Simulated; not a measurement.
**(Al,Mg,Ti)N: Al₁₄MgTiN₁₆**

A 32-atom cell of (Al,Mg,Ti)N started in the wurtzite structure, site fractions Al 0.875, Mg 0.062, Ti 0.062, short-range order -0.10 in the first shell of the mixed sites (0 is random, a negative value favours unlike neighbours), space group P1 at the end.

Levels used, each named beside its values: PBE (plane waves to 420 eV, PAW); HSE06 (plane waves to 420 eV, PAW). Geometries and values that name no level are of the first. Scalar-relativistic, without spin–orbit coupling; the runs are not spin-polarised; PBE gaps are too small against experiment. Its k-point mesh 4×4×4, Fermi–Dirac width 0.01 eV. HSE06 ran on meshes of its own (3×3×3); its edges and gaps are taken over the mesh and over extra points off it, mostly where PBE has its edges.

- volume per atom: 10.88 Å³
- Al–N bonds: 1.910 Å on average, from 1.854 to 1.961 (56)
- N–Ti bonds: 1.936 Å on average, from 1.932 to 1.940 (4)
- Mg–N bonds: 2.055 Å on average, from 2.048 to 2.070 (4)
- PBE gap over the mesh and listed points off it: 3.13 eV
- HSE06 gap (3×3×3 mesh): 4.57 eV

```
CELL_PARAMETERS angstrom
     -0.00065    -5.47174    -5.03418
     -0.00075     5.47267    -5.03518
      6.31981    -0.00052     5.03555
ATOMIC_POSITIONS crystal
  Ti 0.67116 0.33721 0.50065
  Al 0.28444 0.45795 0.24781
  Al 0.79288 0.95437 0.24841
  Al 0.41358 0.08168 0.99586
  Al 0.53850 0.70941 0.74881
  Al 0.04237 0.20650 0.75464
  Al 0.16661 0.83290 0.49945
  Al 0.91881 0.58134 0.00400
  Al 0.20422 0.04208 0.24492
  Al 0.83343 0.16828 0.99988
  Mg 0.33519 0.66875 0.00005
  Al 0.96265 0.79888 0.75277
  Al 0.09028 0.41876 0.50132
  Al 0.58638 0.91214 0.49860
  Al 0.71307 0.54749 0.25225
  Al 0.45737 0.29358 0.75027
  N  0.47877 0.14173 0.49803
  N  0.09705 0.26660 0.25017
  N  0.62039 0.77465 0.26674
  N  0.21938 0.90977 0.00026
  N  0.35419 0.50786 0.73350
  N  0.84657 0.01623 0.74953
  N  0.97734 0.64038 0.50230
  N  0.72216 0.39193 0.00006
  N  0.51629 0.35348 0.24859
  N  0.12922 0.46245 0.99899
  N  0.64154 0.97591 0.00067
  N  0.26665 0.10002 0.74681
  N  0.39154 0.72628 0.49840
  N  0.89683 0.22557 0.50138
  N  0.02015 0.85051 0.25024
  N  0.77098 0.60534 0.75463
```
